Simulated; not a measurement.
Model: wurtzite AlN(10-10), 3x2 cell, 3 double layers, lowest double layer fixed; cell 9.3 x 10.0 Å; about 6 Å thick over the host's atoms, 24 atoms held. Computed with PBE-D3(BJ) (plane waves to 420 eV, PAW). Sampling: 1x1x1 k points. The slab states were run without spin polarisation. Slab thickness, cell and mesh are as stated and are not converged limits. Energies are static: no zero-point or thermal part. Each state was relaxed from one prepared geometry.

One CH3OH a cell is brought to wurtzite AlN(10-10). Relaxed result near the molecule:

```
atom    x (Å)  y (Å)   z (Å)
------  -----  -----  ------
N(3)    1.570  4.344   6.359
N(24)   3.117  1.856   7.232
Al(26)  4.669  2.448   6.439
N(27)   4.656  4.342   6.362
N(36)   3.114  6.856   7.229
Al(37)  3.110  5.051   7.126
C(a0)   3.832  3.805   9.835
O(a1)   3.104  4.780   9.036
H(a2)   3.675  2.844   9.330
H(a3)   3.275  5.717   9.285
H(a4)   4.902  4.052   9.854
H(a5)   3.419  3.800  10.850
```

Q: What is the adsorption energy against the free CH3OH and the slab before, and how much of it is dispersion?

A: -1.50 eV (negative: bound); the D3 term gives -0.31 eV of it. Bonds to the surface: Al(37)-O(a1) 1.93 Å.
